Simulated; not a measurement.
Results of r²SCAN (PAW) for CsCl-type CuZn.

Run with plane-wave cutoff 600 eV, 22×22×22 k mesh, Fermi–Dirac smearing of a width set by the program, no spin polarisation, scalar-relativistic PAW data made under PBE.

Computed at the level's own relaxed cell.

Elastic tensor (GPa, Voigt notation, ions relaxed):

```
  147.4   127.5   127.5     0.0     0.0     0.0
  127.5   147.4   127.5     0.0     0.0     0.0
  127.5   127.5   147.4     0.0     0.0     0.0
    0.0     0.0     0.0    96.2     0.0     0.0
    0.0     0.0     0.0     0.0    96.2     0.0
    0.0     0.0     0.0     0.0     0.0    96.2
```

Task: Work out the Voigt, Reuss and Hill averages of the bulk and shear moduli, Young's modulus and Poisson's ratio from the printed constants.

Result: K_V = [C11 + C22 + C33 + 2(C12 + C13 + C23)]/9 = [442.2 + 2 × 382.5]/9 = 134.1 GPa. G_V = [442.2 − 382.5 + 3 × 288.6]/15 = 61.7 GPa. From the compliances S = C⁻¹, K_R = 134.1 and G_R = 21.5 GPa. Hill means: K = 134.1, G = 41.6 GPa. E = 9KG/(3K + G) = 113 GPa, ν = (3K − 2G)/(6K + 2G) = 0.36, K/G = 3.22.

Static lattice: no zero-point or thermal effects.

The program is a code for electronic structure.
